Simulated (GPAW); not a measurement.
**Short convergence ladders for GaSb (R3m, 2 atoms in the cell)**

```xyz
2
Lattice="0.0000 3.0652 3.0652 3.0652 0.0000 3.0652 3.0652 3.0652 0.0000" Properties=species:S:1:pos:R:3 pbc="T T T"
Ga     0.0289     0.0289     0.0289
Sb     1.5326     1.5326     1.5326
```

Base method: PBEsol, GPAW PAW datasets PBEsol (made by gpaw-setup) (plane waves; GPAW).

Base settings: mode = pw; ecut = 550 eV; xc = PBEsol; kpts = 4 4 4; mesh shift (steps) = 0 0 0; occupations.name = fermi-dirac; occupations.width = 0.02 eV; nbands = -6; convergence.bands = -4; symmetry.symmorphic = false.

The count of work is k-points × plane waves × bands × iterations; it is no time. Core times come from one kind of shared machine, to one figure; runs under 30 s give none.

**The k-point mesh at a smearing width of 0.05 eV**

In this ladder: occupations.width = 0.05 eV; nbands = -8; convergence.bands = default.

The second cell is the first with its lattice scaled by 0.98.

Only quantities that move along the ladder and can be compared are tabulated.

```csv
kpts,free energy less the last step's (meV/atom),energy of the compressed cell less the first (meV/atom),pressure (GPa),largest difference of a force vector from the last step's (eV/Å),count of work / last,core time / last (rough)
3 3 3,302.74,30.80,1.75,0.091,0.011,–
4 4 4,98.91,18.43,0.24,0.037,0.022,–
5 5 5,37.63,14.98,-0.21,0.018,0.032,–
6 6 6,16.04,13.97,-0.36,0.010,0.055,–
7 7 7,7.46,13.67,-0.42,0.006,0.076,–
10 10 10,1.06,13.66,-0.46,0.001,0.20,0.2
12 12 12,0.34,13.70,-0.46,0.001,0.33,0.3
18 18 18,0.00,13.73,-0.47,0.000,1.0,1
```

Coarsest kpts that holds the free energy within 2 meV/atom of the last step, with all finer ones: 10 10 10, at 0.20 of the last step's count of work and about 0.2 of the last step's time; the step before is off by 7.5 meV/atom.

Coarsest kpts that holds the pressure within 1 GPa of the last step, with all finer ones: 4 4 4, at 0.022 of the last step's count of work; the step before is off by 2.2 GPa.

Coarsest kpts that holds the energy of the compressed cell less the first within 0.2 meV/atom of the last step, with all finer ones: 7 7 7, at 0.076 of the last step's count of work; the step before is off by 0.24 meV/atom.

The energy difference between the two cells stays within 1 meV/atom of the last step's from 6 6 6 on, the total only from 12 12 12 on: much of the error is common to both cells and cancels.

**The width of Methfessel-Paxton smearing**

In this ladder: kpts = 7 7 7; occupations.name = methfessel-paxton; nbands = -8; convergence.bands = default; occupations.order = 1.

Narrow widths need finer meshes than wide ones, so the last steps can hold mesh noise.

Only quantities that move along the ladder and can be compared are tabulated; pressure and forces are left out, as mesh noise rules them at narrow widths.

```csv
occupations.width,free energy less the last step's (meV/atom)
0.5 eV,1.55
0.3 eV,0.34
0.2 eV,-0.01
0.1 eV,-0.03
0.05 eV,0.00
```

Widest occupations.width that holds the free energy within 0.5 meV/atom of the last step, with all finer ones: 0.3 eV; the step before is off by 1.6 meV/atom.

**The setting conv density**

In this ladder: nbands = -8; convergence.bands = default. Moved along: convergence.energy, convergence.eigenstates.

The mesh stays at the base's, so the ladder's end is converged at best in this setting alone.

Only quantities that move along the ladder and can be compared are tabulated.

| convergence.density | pressure (GPa) | largest difference of a force vector from the last step's (eV/Å) |
|---|---|---|
| 0.01 e/electron | -0.56 | 0.028 |
| 0.001 e/electron | 0.24 | 0.009 |
| 0.0001 e/electron | 0.30 | 0.007 |
| 1e-06 e/electron | 0.29 | 0.000 |
| 1e-07 e/electron | 0.29 | 0.000 |

Coarsest convergence.density that holds the forces within 0.02 eV/Å of the last step, with all finer ones: 0.001 e/electron; the step before is off by 0.028 eV/Å.

Coarsest convergence.density that holds the pressure within 0.5 GPa of the last step, with all finer ones: 0.001 e/electron; the step before is off by 0.85 GPa.

On the base run: the starting cell has typed, rounded lattice constants, without a prior relaxation at this level. Its lattice was rescaled by up to half a per cent. One atom was moved a little off its site on purpose. The run gives no clean gap (levels at the Fermi energy touch, overlap or are partly filled at this smearing), which alone does not show that the compound is a metal. Without a gap this mesh is coarse (it stands for a supercell whose shortest vector is 17 Å).

Left out of this page: 2 runs of the series outside the window shown, repeating another row's setting, or not comparable; 1 run of the series unsound by tests on forces, stress, charge or solver warnings.
